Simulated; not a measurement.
Reference: GaAs (P6_3mc), r2SCAN with spin-orbit coupling, rigid bands (plane waves, PAW); axes and stresses refer to this cell.

```xyz
4
Lattice="3.9883 0.0000 0.0000 -1.9941 3.4540 0.0000 0.0000 0.0000 6.5742" Properties=species:S:1:pos:R:3 pbc="T T T"
Ga     0.0000     2.3026     0.0035
Ga     1.9941     1.1513     3.2906
As     0.0000     2.3026     2.4618
As     1.9941     1.1513     5.7489
```

* **electron conductivity mass**: 0.074 mₑ
* **hole mass along x**: 0.32 mₑ
* **Seebeck coefficient, n-type 1e19 cm⁻³**: -111 μV/K

```tsv
Change	electron conductivity mass	hole mass along x	Seebeck coefficient, n-type 1e19 cm⁻³
hydrostatic pressure of -1.2 GPa (compression positive)	0.056 mₑ	0.33 mₑ	-83 μV/K
hydrostatic pressure of -2.4 GPa (compression positive)	___	0.33 mₑ	-56 μV/K
hydrostatic pressure of -3.6 GPa (compression positive)	0.039 mₑ	0.34 mₑ	-37 μV/K
hydrostatic pressure of 2.4 GPa (compression positive)	___	___	___
uniaxial stress along c of -1.2 GPa (compression positive)	0.060 mₑ	0.28 mₑ	-63 μV/K
uniaxial stress along c of 1.2 GPa (compression positive)	0.153 mₑ	0.39 mₑ	-144 μV/K
```

Question: Fill in the missing entries.

Answer: 
- hydrostatic pressure of -2.4 GPa (compression positive), electron conductivity mass: 0.048 mₑ
- hydrostatic pressure of 2.4 GPa (compression positive), electron conductivity mass: 0.158 mₑ
- hydrostatic pressure of 2.4 GPa (compression positive), hole mass along x: 0.31 mₑ
- hydrostatic pressure of 2.4 GPa (compression positive), Seebeck coefficient, n-type 1e19 cm⁻³: -163 μV/K

Masses are for dilute carriers at 300 K, harmonic means over directions unless an axis is named. Seebeck coefficients are for the stated density at 300 K, with one relaxation time for all states and whether or not that doping can be reached. Stresses and pressures are the targets of the relaxation.  The structure type is held under load, also where the real crystal would transform.

GaAs (P6_3mc) is not the form stable at room temperature and pressure; it is a metastable, high-pressure, high- or low-temperature or hypothetical form.
